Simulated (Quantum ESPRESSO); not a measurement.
Quantum ESPRESSO 7.5, DFT, PBE, plane waves, SSSP 1.1.2 efficiency PBE: Al(111) slab of 5 layers, 1x1 (Al5), unrelaxed, 5 atoms. Basis and mesh were picked for this test and aren't claimed converged.

```fortran
&CONTROL
  calculation = 'scf'
  pseudo_dir = './pseudo'
  outdir = './out'
  tprnfor = .true.
  tstress = .false.
/
&SYSTEM
  ibrav = 0
  nat = 5
  ntyp = 1
  ecutwfc = 45
  ecutrho = 360
  occupations = 'smearing'
  smearing = 'mv'
  degauss = 0.02
/
&ELECTRONS
  conv_thr = 5e-09
/
ATOMIC_SPECIES
Al 26.9815 Al.pbe-n-kjpaw_psl.1.0.0.UPF
CELL_PARAMETERS angstrom
  2.863782000000   0.000000000000   0.000000000000
  1.431891000000   2.480108000000   0.000000000000
  0.000000000000   0.000000000000  23.353074000000
ATOMIC_POSITIONS crystal
Al   0.666667000000   0.666667000000   0.299746000000
Al   0.000000000000   0.000000000000   0.399873000000
Al   0.333333000000   0.333333000000   0.500000000000
Al   0.666667000000   0.666667000000   0.600127000000
Al   0.000000000000   0.000000000000   0.700254000000
K_POINTS automatic
18 18 1 0 0 0
```

```bash
OMP_NUM_THREADS=1 mpirun -np 96 pw.x -nk 48 -in pw.in
```

The program reports k-points computed: 37, bands: 12, electrons: 15, G-vectors of the density: 129135, FFT grid: 36×36×270, symmetry operations: 12.

It runs on a single node (Intel Xeon 6 (Granite Rapids), 96 cores on 1 socket, 2 hardware threads a core, 3 L3 cache groups, 3 NUMA nodes).

On 96 ranks this takes 4.6 s. Each time is the median wall time of two to five repeats, run one at a time on the otherwise empty machine; start-up is included. Unless noted, each process is bound to its own block of adjacent cores. The times hold for this build (conda-forge: Open MPI 5.0, OpenMP, OpenBLAS 0.3.34 (pthreads), FFTW, ScaLAPACK, ELPA). Scratch files lie in a memory file system.

Task: What should be changed to get the same answer (within 1.0 meV/atom in energy, 10 meV/Å in forces (largest component)) sooner? Keep to 96 cores.

Result: One answer among several that fit: going from -nk 48 to -nk 6, one of the fastest among the values tried that keep the result.

```diff
-OMP_NUM_THREADS=1 mpirun -np 96 pw.x -nk 48 -in pw.in
+OMP_NUM_THREADS=1 mpirun -np 96 pw.x -nk 6 -in pw.in
```

Time: 4.6 s to 2.7 s (1.7× as fast). The largest move is in potentials (v_of_rho, newd, PAW_pot): 1.6 s to 0.42 s. These two results differ by: energy equal as printed, forces (largest component) 0.15 meV/Å. Others tried: -nk 8 (2.9 s); -nk 4 (2.9 s); -nk 3 (3.1 s); -nk 16 (3.2 s); -nk 12 (3.2 s); -nk 24 (3.5 s); -nk 2 (3.6 s); -nk left out (the program takes 1) (4.7 s); -nk 1 (4.7 s); -nk 32 (4.8 s). Launch, exit and the like take 0.81 s of the 2.7 s.
